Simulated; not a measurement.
Levels about the gap of amorphous silicon oxide (Si24O49) (73 atoms in a cell of 1101 Å³, 2.20 g/cm³; zone centre alone, so wide bands show as single levels with stretches between that a denser mesh fills), at the geometry that PBE relaxed, where it gives -2.1 GPa on a denser mesh. The participation number counts the atoms over which a state spreads; weights are charges in smoothed Voronoi cells. The levels come from a single point, so bond lengths are those of that geometry. Method of the levels: PBE, scalar-relativistic without spin-orbit coupling. Sampling: the zone centre alone; Fermi-Dirac width 0.01 eV; collinear spin, started from moments on atoms (at the end a net moment of 0.0 μB, with unpaired spins of both signs, a broken-symmetry state; no other order was tried). The usual formal charges leave 2 holes over, so the level spacing at the Fermi energy parts defect or band states and needn't be the band gap. In the spin-polarised cell the level spacing at the Fermi energy can part levels of unlike spin. At PBE the levels at both edges of the gap are localised (band-tail or defect states). The spacing at the Fermi energy is a value of this cell and of the zone centre alone.

Preparation: random packing, a CHGNet melt and quench, and a DFT relaxation. O atoms were pushed apart under 1.9 Å during the dynamics, to hinder bonds among them. The hot cell started wider than the set density and was brought back towards it in steps. It is the lowest in DFT energy of 2 quenches. It is a model cell: composition and starting density were chosen by hand, and all elements were melted together. No dispersion term was used. Its density started from a set value of 2.20 and ended at 2.20 g/cm³. The quench (nominally 400 K/ps over its main leg) was far faster than any real one, so the model tends to hold more defects than a real film. One small periodic cell is one sample of the glass; other quenches scatter about these values. The volume was held where the preparation left it, at a PBE pressure of -2.1 GPa (tension). Stress components on the final sampling reach 5.0 GPa.

```json
[
 {"E - E(highest filled), eV": "-0.43", "filling": "filled", "spin": "up", "participation number": "13.6", "largest on": "O, 1 neighbours", "weight O": "0.97", "weight Si": "0.03"},
 {"E - E(highest filled), eV": "-0.42", "filling": "filled", "spin": "dn", "participation number": "11.8", "largest on": "O, 2 neighbours", "weight O": "0.96", "weight Si": "0.04"},
 {"E - E(highest filled), eV": "-0.40", "filling": "filled", "spin": "dn", "participation number": "20.6", "largest on": "O, 2 neighbours", "weight O": "0.97", "weight Si": "0.03"},
 {"E - E(highest filled), eV": "-0.36", "filling": "filled", "spin": "up", "participation number": "11.3", "largest on": "O, 1 neighbours", "weight O": "0.97", "weight Si": "0.03"},
 {"E - E(highest filled), eV": "-0.34", "filling": "filled", "spin": "dn", "participation number": "15.2", "largest on": "O, 2 neighbours", "weight O": "0.97", "weight Si": "0.03"},
 {"E - E(highest filled), eV": "-0.33", "filling": "filled", "spin": "up", "participation number": "10.9", "largest on": "O, 2 neighbours", "weight O": "0.97", "weight Si": "0.03"},
 {"E - E(highest filled), eV": "0.00", "filling": "filled", "spin": "dn", "participation number": "1.7", "largest on": "O, 1 neighbours", "weight O": "0.97", "weight Si": "0.03"},
 {"E - E(highest filled), eV": "0.30", "filling": "empty", "spin": "up", "participation number": "4.9", "largest on": "O, 2 neighbours", "weight O": "0.95", "weight Si": "0.05"},
 {"E - E(highest filled), eV": "0.79", "filling": "empty", "spin": "dn", "participation number": "1.6", "largest on": "O, 1 neighbours", "weight O": "0.96", "weight Si": "0.04"}
]
```

Most localised among these is the empty level at +0.79 eV, on a O atom, which has 1 neighbours (Si 1.65 Å).
